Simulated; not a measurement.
This concerns the energy of one form of Ba over another. The value is E(A) − E(B), in meV per atom.

A: Ba (diamond, Fd-3m), 2 atoms in the cell; this is a structure built by hand that this text hasn't matched to a measured one, k-point mesh 12×12×12 on the run's own vectors.
```yaml
crystal:
  lattice:
    - [0.00000, 3.84987, 3.84987]
    - [3.84987, 0.00000, 3.84987]
    - [3.84987, 3.84987, 0.00000]
  atoms:
    - { symbol: Ba, position: [0.00000, 0.00000, 0.00000] }
    - { symbol: Ba, position: [0.25000, 0.25000, 0.25000] }
```

B: Ba (bcc, Im-3m), 1 atom in the cell, k-point mesh 18×18×18 on the run's own vectors.
```
CELL_PARAMETERS angstrom
     -2.51000     2.51000     2.51000
      2.51000    -2.51000     2.51000
      2.51000     2.51000    -2.51000
ATOMIC_POSITIONS crystal
  Ba 0.00000 0.00000 0.00000
```

Computed with an electronic-structure code (plane waves, PAW), the program's default PAW set, cutoff 420 eV, 500 eV for r2SCAN. The structures are at rest with PBE; other levels are single points on them. Neutral cells; Fermi-Dirac smearing of at most 0.10 eV in the solids, energies taken to zero width. The lattices are those relaxed with PBE, so at other levels the solids can be strained, which adds to the spread. A dispersion term (D3(BJ), or D4 for r2SCAN) was computed beside these levels and is taken off wherever the name lacks it. Static lattices, no vibrational contributions. Spin-orbit coupling is left out. No phonons were computed, so the higher form may be unstable once its symmetry is let go.

Q: What is the computed value (PBE)?

A: 955 meV/atom for A less B, so Ba (bcc, Im-3m) (B) lies lower.

Q: What do the other levels give, and how wide is the spread?

A: 
```csv
Level,value (meV/atom),less PBE
r2SCAN,862,-93
```

The levels shown span 93 meV/atom, from r2SCAN (862) to PBE (955).

The program is a code for electronic structure.
